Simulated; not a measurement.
Reference: AlN (F-43m), PBE with spin-orbit coupling, rigid bands (plane waves, PAW); axes and stresses refer to this cell.

```
AlN
1.0
    0.00000     2.18887     2.18887
    2.18887     0.00000     2.18887
    2.18887     2.18887     0.00000
Al N
1 1
Direct
  0.00000   0.00000   0.00000
  0.25000   0.25000   0.25000
```

The hole conductivity mass comes out as 1.46 mₑ and the band gap is 3.32 eV. The Seebeck coefficient, p-type 1e19 cm⁻³ is 545 μV/K.

Q: Change: biaxial stress in (111) of -18 GPa (compression positive). What happens to hole conductivity mass, band gap, Seebeck coefficient, p-type 1e19 cm⁻³?

A: hole conductivity mass falls to 0.93 mₑ; band gap shrinks to 2.96 eV; Seebeck coefficient, p-type 1e19 cm⁻³ decreases to 370 μV/K.

Q: Change: biaxial stress in (111) of -4.5 GPa (compression positive). What happens to hole conductivity mass, band gap, Seebeck coefficient, p-type 1e19 cm⁻³?

A: hole conductivity mass falls to 1.26 mₑ; band gap moves little, to 3.24 eV; Seebeck coefficient, p-type 1e19 cm⁻³ falls to 494 μV/K.

Q: Change: biaxial stress in (111) of -9 GPa (compression positive). What happens to hole conductivity mass, band gap, Seebeck coefficient, p-type 1e19 cm⁻³?

A: hole conductivity mass falls to 1.10 mₑ; band gap drops to 3.15 eV; Seebeck coefficient, p-type 1e19 cm⁻³ shrinks to 428 μV/K.

Q: Change: hydrostatic pressure of 18 GPa (compression positive). What happens to hole conductivity mass, band gap, Seebeck coefficient, p-type 1e19 cm⁻³?

A: hole conductivity mass moves little, to 1.44 mₑ; band gap moves little, to 3.35 eV; Seebeck coefficient, p-type 1e19 cm⁻³ moves little, to 551 μV/K.

Q: Change: uniaxial stress along [001] of -22.5 GPa (compression positive). What happens to hole conductivity mass, band gap, Seebeck coefficient, p-type 1e19 cm⁻³?

A: hole conductivity mass decreases to 1.01 mₑ; band gap drops to 2.89 eV; Seebeck coefficient, p-type 1e19 cm⁻³ falls to 501 μV/K.

Q: Change: uniaxial stress along [111] of -13.5 GPa (compression positive). What happens to hole conductivity mass, band gap, Seebeck coefficient, p-type 1e19 cm⁻³?

A: hole conductivity mass shrinks to 1.31 mₑ; band gap drops to 3.17 eV; Seebeck coefficient, p-type 1e19 cm⁻³ drops to 490 μV/K.

Masses are for dilute carriers at 300 K, harmonic means over directions unless an axis is named. Seebeck coefficients are for the stated density at 300 K, with one relaxation time for all states and whether or not that doping can be reached. Stresses and pressures are the targets of the relaxation.  The structure type is held under load, also where the real crystal would transform.

AlN (F-43m) is not the form stable at room temperature and pressure; it is a metastable, high-pressure, high- or low-temperature or hypothetical form.
